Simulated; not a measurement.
**In2O3 under a change: In → Ga**

Take In$_{2}$O$_{3}$ in the corundum structure (space group R-3c, No. 167; a = 5.5126 Å, c = 14.5353 Å (hexagonal axes)) as the base.

One thing is altered: every In is replaced by Ga, then cell and atoms are relaxed.

The values are results of PBEsol (PAW, no spin-orbit coupling), not measurements. Settings: 8×8×8 k-points, 0.05 eV Fermi–Dirac smearing, for the changed cell.

The lattice parameter a shrinks by 0.5122 Å, from 5.513 Å to 5.000 Å and the c/a ratio grows by 0.053, from 2.637 to 2.690. The shortest interatomic distance falls by 0.200 Å (2.131 Å → 1.931 Å) and the band gap increases by 1.59 eV, from 1.11 eV to 2.70 eV. The width of the top valence band rises by 0.237 eV, from 0.22 eV to 0.45 eV and the electron mass changes from 0.15 mₑ (at Γ) to 0.22 mₑ (at Γ).

Effective masses come from finite differences of ±0.01 Å⁻¹. No phonon test of stability was made.
